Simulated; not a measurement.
# MoSe2 under a change: 2 layers

The parent structure is MoSe2 in the 2H-MoS2 type structure (space group P6_3/mmc, No. 194; a = 3.2771 Å, c = 12.7318 Å; layered, stacked along the Cartesian z axis).

Modification: a free-standing slab of 2 layers (6 atoms, 3 a layer) is cut normal to the stacking axis, with 15 Å of vacuum and the in-plane cell relaxed.

Level of theory: PBE-D3(BJ) (PAW, no spin-orbit coupling). Γ-centred 12×12×1 mesh, Fermi–Dirac width 0.05 eV, for the changed cell.

The layer's space group (with vacuum) is P-3m1 (No. 164) and the shortest interatomic distance stays essentially unchanged (252.6 pm against 252.8 pm). The band gap rises by 0.36 eV, from 0.74 eV to 1.10 eV and the gap character amounts to indirect, Γ → K–Γ (47 % along). The hole mass (in plane) amounts to 1.3 mₑ (at Γ) and the valence-band top at Γ (three highest levels, from the VBM) goes from 0.00, -0.68, -1.19 eV to 0.00, -0.76, -1.33 eV. The excess energy per area of both faces (slab less bulk energy over the cell's area: twice a surface energy) is 0.58 J/m² and the thickness between the outermost nuclei amounts to 9.73 Å. The in-plane lattice parameter a grows by 0.3 pm to 328.0 pm.

The excess energy carries the mismatch between the slab's and the bulk's meshes. Effective masses come from finite differences of ±0.01 Å⁻¹. Whether these cells are dynamically stable was not tested. Labels are those of the standard path for the cell's own space group.
